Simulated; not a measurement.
A thermal frame of free sheet of monolayer GaSe, cell Ga18Se18, with vacuum along z, from MD with PBE, large-core Se (thermostatted to 900 K, then run at constant energy, where the temperature averaged 978 K). Computed with PBE, large-core Se (plane waves, PAW).

| Property | Value |
|---|---|
| plane-wave cutoff | 420 eV |
| k-points | 2x2x1 mesh shifted by half a step in the plane |
| Fermi-Dirac width | 0.078 eV |
| spin | not polarised; no spin-orbit coupling |

A check of the k-sampling: on the last frame of the same run a denser mesh moved the PBE, large-core Se forces by 0.004 eV/Å rms and the free energy by 1 meV/atom.

```xyz
36
Lattice="11.4425 0.0000 0.0000 -5.7213 9.9095 0.0000 0.0000 0.0000 17.8127" Properties=species:S:1:pos:R:3:forces:R:3 pbc="T T T"
Ga   -1.0907    3.1548    9.1891   0.957  -0.104   1.055
Ga   -0.9883    3.1383    6.7947   0.350  -2.032  -0.166
Se    0.9979    1.9441   10.3088  -0.329   0.018   0.075
Se    1.0269    1.7243    6.0039  -0.179   0.439   0.414
Ga   -2.6309    6.0971    9.6316   0.209   1.002  -0.239
Ga   -2.6570    6.3051    7.1950  -0.406  -0.567  -0.658
Se   -0.7317    5.1273   10.8249  -0.328  -0.316  -0.179
Se   -1.0801    5.0824    5.6200   0.371   1.883  -0.306
Ga   -4.8051    9.5603    9.3608   0.812   0.150  -0.614
Ga   -4.9226    9.1445    6.9604  -0.559   1.090  -0.016
Se   -2.9379    8.4379   10.5592   0.635   0.036   0.378
Se   -3.0358    8.2473    5.7098   0.380   0.086  -0.151
Ga    3.0227    3.0568    9.4538   0.107  -0.527   1.002
Ga    2.9899    3.0154    7.1604  -0.529  -0.189  -2.435
Se    4.8464    1.8763   10.7022   0.106  -0.492  -0.132
Se    4.7927    1.9367    5.7953  -0.029   0.111   0.499
Ga    1.0670    6.2116    9.5224  -0.462  -1.921  -1.643
Ga    0.8032    6.2906    7.0215   0.447  -0.224  -0.649
Se    2.9807    5.2008   10.5637  -0.210  -0.333   1.324
Se    2.8211    5.1779    5.7004  -0.222  -0.403   1.073
Ga   -1.0149    9.4513    9.4101  -0.156   0.404  -0.484
Ga   -1.2239    9.5713    6.8083  -0.033   0.573   1.057
Se    1.1397    8.2973   10.2346  -0.483   3.089   1.521
Se    0.8118    8.6715    5.9680   0.519  -1.081  -0.319
Ga    6.9464    2.6963    9.6724  -1.539   1.379  -0.704
Ga    6.7328    3.0124    7.1460   0.271  -0.967  -0.268
Se    8.8277    1.7937   10.7031   0.649   1.610   2.132
Se    8.6123    1.9084    5.6558  -0.399   0.126   0.718
Ga    4.9223    6.1187    9.5306   0.504   1.155   0.587
Ga    4.6531    5.8822    7.2219  -0.764   1.038  -1.167
Se    6.9009    5.3884   10.7961  -0.781  -1.558   0.118
Se    6.6283    5.1783    6.1210   0.869   0.173  -0.596
Ga    2.9204    9.9117    9.3925   0.425  -2.662  -0.472
Ga    2.7861    9.7398    7.0783  -0.467   0.603  -0.801
Se    4.8750    8.5937   10.5347  -1.343  -0.794   0.254
Se    4.3173    8.3343    6.0040   1.606  -0.797  -0.209
```

The free energy on this k-sampling (the code's own zero, frozen cores included) comes out as -114519.2 eV, the rms force component is 0.903 eV/Å and the largest force comes out as 3.48 eV/Å on atom 23.
